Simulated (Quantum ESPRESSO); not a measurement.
**How a calculation on KMgF3 (Pm-3m, 5 atoms in the cell) responds to its settings**

```
KMgF3
1.0
    3.96534     0.00000     0.00000
    0.00000     3.96534     0.00000
    0.00000     0.00000     3.96534
K Mg F
1 1 3
Direct
  0.50000   0.50000   0.50000
  0.00000   0.00000   0.00000
  0.00000   0.50000   0.00000
  0.50000   0.00000   0.00000
  0.00000   0.00000   0.50000
```

Base run A: PBEsol, PseudoDojo standard norm-conserving (PBESOL) pseudopotentials in Quantum ESPRESSO, self-consistent single point.

Its settings: ecutwfc = 85 Ry; occupations = fixed; potentials = {K: K.upf, Mg: Mg.upf, F: F.upf}; K_POINTS = automatic 4 4 4 0 0 0; nbnd = 24; conv_thr = 1e-08 Ry; mixing_beta = 0.7.

The starting cell comes from a database of computed structures (which also holds hypothetical and non-ambient phases and stackings), without a prior relaxation at this level. Its lattice was rescaled by a random factor within 2.5 % of one.

A dash stands where there is no value to compare (another energy zero or no entropy term, no result, no spin, no clean gap, or a mesh too coarse for one). 

Runs B, C, G sample the zone with one or two k-points, far too few for so small a cell.

The shifted mesh of run J misses Γ, where the conduction band has its minimum, so its gap on the mesh is far too large and isn't the gap of the crystal.

The hybrid runs (B, D, G to K) use the PBE potentials, and all their atoms are shifted together by a small vector. Symmetry makes every force zero in this crystal, so the small forces in these runs are numerical noise from the grid, not an effect of the functional.

Runs:
- B: tstress: true → default; K_POINTS: automatic 4 4 4 0 0 0 → automatic 1 1 1 0 0 0; input_dft: default → hse; nqx1: default → 1; nqx2: default → 1; nqx3: default → 1 [HSE06]
- C: K_POINTS: automatic 4 4 4 0 0 0 → automatic 1 1 1 0 0 0; potentials: PseudoDojo standard norm-conserving (PBE) [PBE]
- D: tstress: true → default; K_POINTS: automatic 4 4 4 0 0 0 → automatic 2 2 2 0 0 0; input_dft: default → hse; nqx1: default → 2; nqx2: default → 2; nqx3: default → 2 [HSE06]
- E: K_POINTS: automatic 4 4 4 0 0 0 → automatic 2 2 2 0 0 0; potentials: PseudoDojo standard norm-conserving (PBE) [PBE]
- F: K_POINTS: automatic 4 4 4 0 0 0 → automatic 3 3 3 0 0 0; potentials: PseudoDojo standard norm-conserving (PBE) [PBE]
- G: tstress: true → default; K_POINTS: automatic 4 4 4 0 0 0 → automatic 1 1 1 0 0 0; input_dft: default → pbe0; nqx1: default → 1; nqx2: default → 1; nqx3: default → 1 [PBE0]
- H: tstress: true → default; K_POINTS: automatic 4 4 4 0 0 0 → automatic 2 2 2 0 0 0; input_dft: default → pbe0; nqx1: default → 2; nqx2: default → 2; nqx3: default → 2 [PBE0]
- I: tstress: true → default; ecutwfc: 85 Ry → 59 Ry; K_POINTS: automatic 4 4 4 0 0 0 → automatic 2 2 2 0 0 0; input_dft: default → hse; nqx1: default → 2; nqx2: default → 2; and 1 further keys [HSE06]
- J: tstress: true → default; K_POINTS: automatic 4 4 4 0 0 0 → automatic 2 2 2 1 1 1; input_dft: default → hse; nqx1: default → 2; nqx2: default → 2; nqx3: default → 2 [HSE06]
- K: tstress: true → default; K_POINTS: automatic 4 4 4 0 0 0 → automatic 2 2 2 0 0 0; input_dft: default → hse; nqx1: default → 2; nqx2: default → 2; nqx3: default → 2; and 3 further keys [HSE06-D3(BJ)]

| run | largest force (eV/Å) | gap on the mesh (eV) | k-points |
|---|---|---|---|
| A | 0.000 | 7.282 | 10 |
| B | 0.007 | – | 1 |
| C | 0.000 | – | 1 |
| D | 0.008 | 9.722 | 8 |
| E | 0.000 | 7.468 | 4 |
| F | 0.000 | – | 4 |
| G | 0.012 | – | 1 |
| H | 0.012 | 10.491 | 8 |
| I | 0.016 | 9.719 | 8 |
| J | 0.008 | 12.510 | 4 |
| K | 0.008 | 9.722 | 8 |

Run E against A: The pressure goes from 1.33 to 4.98 GPa and the gap on the mesh goes from 7.282 to 7.468 eV.

Run F against A: The pressure goes from 1.33 to 4.92 GPa.
